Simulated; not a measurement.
Base system: TiS2 in the CdI2 type structure (space group P-3m1, No. 164; a = 3.410 Å, c = 5.741 Å; layered, stacked along the Cartesian z axis). Axes: x lies along a and z along c of the hexagonal cell.

Computed with plane-wave PAW DFT at the r2SCAN+rVV10 level (unnamed code 500 eV), no spin-orbit coupling.

Before the change:

| Item | Value |
|---|---|
| Pressure | 0.00 GPa |
| Band gap | 0.13 eV |
| Gap character | indirect, Γ → L |

One thing is altered: tensile biaxial strain of 1.72 % in the plane normal to [001], as in epitaxy on a mismatched substrate; the out-of-plane cell vector and the atoms relax.

Q: How does this affect the pressure?

A: The pressure (mean of the normal stresses, compression positive) goes from zero to -1.97 GPa.

Q: How does this affect the band gap?

A: The band gap increases by 0.12 eV (0.13 eV → 0.25 eV).

Q: How does this affect the gap character?

A: The gap character becomes indirect, K–Γ (88 % along) → L (base: indirect, Γ → L).

No phonon test of stability was made. The final runs are not spin-polarised. A zero or small gap of TiS2 can be the functional's error rather than a property of the material.
